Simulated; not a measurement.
# A computed series for Nb: response to strain

The reference is Nb in the bcc (W type) structure (space group Im-3m, No. 229; a = 3.3115 Å; relaxed with 0.1 eV smearing). Axes: x, y, z lie along the cube axes.

Strains are applied to the cell and any free atomic positions relax.

Calculations: PBE, PAW, 420 eV (no spin-orbit coupling).

Candidates:
(a) uniaxial strain ε_zz = −2.00 %
(b) uniaxial strain ε_zz = −2.50 %
(c) uniaxial strain ε_zz = +1.00 %
(d) uniaxial strain ε_zz = +2.50 %
(e) uniaxial strain ε_zz = +0.50 %

Notes on the quantities. energy relative to the base: free energy F.

**Question.** Order them by energy relative to the base, highest first.

**Answer.** (b) uniaxial strain ε_zz = −2.50 % (+8.9 meV/atom), (d) uniaxial strain ε_zz = +2.50 % (+8.3 meV/atom), (a) uniaxial strain ε_zz = −2.00 % (+5.7 meV/atom), (c) uniaxial strain ε_zz = +1.00 % (+1.4 meV/atom), (e) uniaxial strain ε_zz = +0.50 % (+0.3 meV/atom)

Whether these cells are dynamically stable was not tested. All final runs are without spin polarisation.
